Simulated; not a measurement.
Consider HgSe in the zinc blende structure (space group F-43m, No. 216; a = 6.260 Å). Axes: x, y, z lie along the cube axes.

Level of theory: Kohn–Sham DFT with the PBE functional, run with PAW and 420 eV plane waves, no spin-orbit coupling.

For the base:

* **Shortest interatomic distance**: 5.122 bohr
* **Pressure**: 0.0 GPa

Now apply this change: compressive biaxial strain of 0.42 % in the plane normal to [111], as in epitaxy on a mismatched substrate; the out-of-plane cell vector and the atoms relax.

Task: Predict the new shortest interatomic distance.

Result: The shortest interatomic distance drops by 0.009 bohr to 5.113 bohr.

Task: What does the calculation give for the pressure after the change?

Result: The pressure (mean of the normal stresses, compression positive) goes from zero to 0.2 GPa.

Task: Predict the new energy relative to the base.

Result: The energy stays essentially unchanged.

Stability against distortions was not tested. The final runs are not spin-polarised.
